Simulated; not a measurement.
Ta2N: N → Br

Take Ta2N in the anti-CdI2 type structure (space group P-3m1, No. 164; a = 3.051 Å, c = 4.799 Å) as the base.

Now apply this change: Br takes the place of N on all its sites; the structure is relaxed again.

All numbers come from PBEsol-D3(BJ), spin-orbit coupling left out. Settings: 17×17×8 k-points, 0.05 eV Fermi–Dirac smearing, for the changed cell.

| quantity | base | changed | shift |
|---|---|---|---|
| density | 16.14 g/cm³ | 12.89 g/cm³ | -3.25 g/cm³ |
| c/a ratio | 1.573 | 1.964 | +0.391 |
| space group | P-3m1 (No. 164) | P-3m1 (No. 164) | – |
| shortest interatomic distance | 4.054 bohr (Ta–N) | 4.975 bohr (Ta–Ta) | +0.9204 bohr |
| band gap | zero | zero | – |

Stability against distortions was not tested. As relaxed here, Ta2Br is a hypothetical phase, not in the database extracts checked. No Hubbard U is applied. The final runs are not spin-polarised. An odd electron count without spin: Ta2Br and Ta2N. Ta2Br changed shape or symmetry markedly on relaxing and may have left the parent's structure type. Ta2Br has a high density of states at the Fermi level and may be magnetic at this level.
